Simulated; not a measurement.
For BaS3 (P-42₁m, No. 113), PBEsol (plane waves, PAW) gives:

| Item | Result |
|---|---|
| equilibrium lattice constant a | 6.792 Å |
| c axis length | 4.100 Å |
| cohesive energy | 4.22 eV/atom |
| band gap at the measured cell | 1.35 eV |

What does PBE0 (plane waves, PAW) give for the same quantities?


- lattice constant a: 6.907 Å (increases by 1.7 %)
- lattice parameter c: 4.207 Å (grows by 2.6 %)
- cohesive energy: 3.78 eV/atom (decreases by 0.44 eV/atom)
- band gap at the measured cell: 3.19 eV (increases by 1.84 eV)

Changes are worked out from the printed values.

Unless a cell is named, each level is at its own relaxed cell (PBEsol 23.64, PBE0 25.09 Å³/atom).

Spin–orbit coupling is included only where a level's name says +SOC; with heavier elements it mostly lowers gaps and can invert bands. Density-functional gaps are differences of (generalised) Kohn–Sham levels.

The program's density-functional and Hartree–Fock values are scalar-relativistic unless marked +SOC, with PAW data made under PBE.
